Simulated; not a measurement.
**Zone-centre phonon calculation of NbC (Fm-3m, 2 atoms in the cell) at several settings**

```
NbC
1.0
    0.00000     2.20648     2.20648
    2.20648     0.00000     2.20648
    2.20648     2.20648     0.00000
Nb C
1 1
Direct
  0.00000   0.00000   0.00000
  0.50000   0.50000   0.50000
```

Base: PBE, harder PAW files (source: dft) run with an electronic-structure code. Its settings: basis.ecutwfc = 820 eV; kpoints.mp_grid.grid = 17 17 17; hamiltonian.xc = pbe; hamiltonian.pseudopotentials = {kind: paw, source: dft}; scf.occupations.method = methfessel_paxton; scf.occupations.width = 0.136 eV. Starting volume 10.74 Å³ per atom.

Each line gives the change from the base single point and the result:

- kpoints.mp_grid.grid: 17 17 17 → 10 10 10; phonons.method: default → dfpt: zone-centre frequencies (cm⁻¹; negative means imaginary) 0, 0, 0, 572, 572, 572.
- scf.convergence.dr2_threshold: default (1e-07 eV in the single point, 1e-11 eV in the phonon runs) → 0.0001 eV; phonons.method: default → dfpt: zone-centre frequencies (cm⁻¹; negative means imaginary) 0, 0, 0, 570, 570, 570.
- phonons.method: default → dfpt: zone-centre frequencies (cm⁻¹; negative means imaginary) 0, 0, 0, 570, 570, 570.

The starting cell comes from a database of computed structures (which also holds hypothetical and non-ambient phases and stackings), without a prior relaxation at this level. Its lattice was rescaled by a random factor within 2.5 % of one. Spin polarisation is off. In the base run, with a pressure of about 16 GPa the cell is away from its equilibrium volume at this level.

Frequencies belong to this unrelaxed, compressed cell. NbC is a metal, so its optical modes have no LO-TO splitting.

Keys are those of the program.
